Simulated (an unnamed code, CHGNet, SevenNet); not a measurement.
# MoN (P6₃/mmc, No. 194; start mp-1078389; another space group than a measured phase of this formula): volume per atom by level of theory

No measured value is used here.

| level (code) | value (Å³/atom) |
|---|---|
| CHGNet 0.3.0 (CHGNet) | 10.24 |
| SevenNet-0 (SevenNet) | 10.22 |
| SevenNet-l3i5 (SevenNet) | 10.22 |
| LDA (unnamed code) | (withheld) |
| PBEsol (unnamed code) | 9.81 |

Problem. What belongs in the gaps?

Solution. 
- LDA (unnamed code), value (Å³/atom): 9.65

CHGNet 0.3.0, SevenNet-0, SevenNet-l3i5, LDA, PBEsol: the relaxation could not lower the start's symmetry, so the cell can be a saddle point above a distorted one. LDA, PBEsol: the run has no spin polarisation, so it can have missed a magnetic state. The unnamed code's density-functional and Hartree–Fock values are scalar-relativistic unless marked +SOC, with PAW data made under PBE.

Machine-learned potentials (CHGNet 0.3.0, SevenNet-0, SevenNet-l3i5) are trained on DFT data, which may include these solids.

A start named mp-… is a Materials Project structure, which can be a computed phase never made.
